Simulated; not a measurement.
We look at the energy of one form of Ti over another. The value is E(A) − E(B), in meV per atom.

A: Ti (bcc, Im-3m), 1 atom in the cell; spin state with PBE: run without spin, k-point mesh 26×26×26 on the run's own vectors.
```
Ti
1.0
   -1.62989     1.62989     1.62989
    1.62989    -1.62989     1.62989
    1.62989     1.62989    -1.62989
Ti
1
Direct
  0.00000   0.00000   0.00000
```

B: Ti (hcp, P6₃/mmc), 2 atoms in the cell; spin state with PBE: run without spin, k-point mesh 24×24×14 on the run's own vectors.
```cif
data_Ti2
_chemical_formula_sum 'Ti2'
_space_group_name_H-M_alt 'P63/mmc'
_space_group_IT_number 194
_space_group_name_Hall '-P 6c 2c'
_cell_length_a 2.93985
_cell_length_b 2.93985
_cell_length_c 4.65379
_cell_angle_alpha 90.000
_cell_angle_beta 90.000
_cell_angle_gamma 120.000
loop_
_atom_site_label
_atom_site_type_symbol
_atom_site_symmetry_multiplicity
_atom_site_Wyckoff_symbol
_atom_site_fract_x
_atom_site_fract_y
_atom_site_fract_z
_atom_site_occupancy
Ti1 Ti 2 c 0.33333 0.66667 0.25000 1
```

All numbers come from an electronic-structure code, plane waves with PAW, the program's default PAW set, cutoff 420 eV. The structures are at rest with PBE. Neutral cells; Fermi-Dirac smearing of at most 0.10 eV in the solids, energies taken to zero width. A dispersion term (D3(BJ), or D4 for r2SCAN) was computed beside these levels and is taken off wherever the name lacks it. Static lattices, no vibrational contributions. No phonons were computed, so the higher form may be unstable once its symmetry is let go.

Predict the value from PBE.

110 meV/atom for A less B, so Ti (hcp, P6₃/mmc) (B) lies lower.
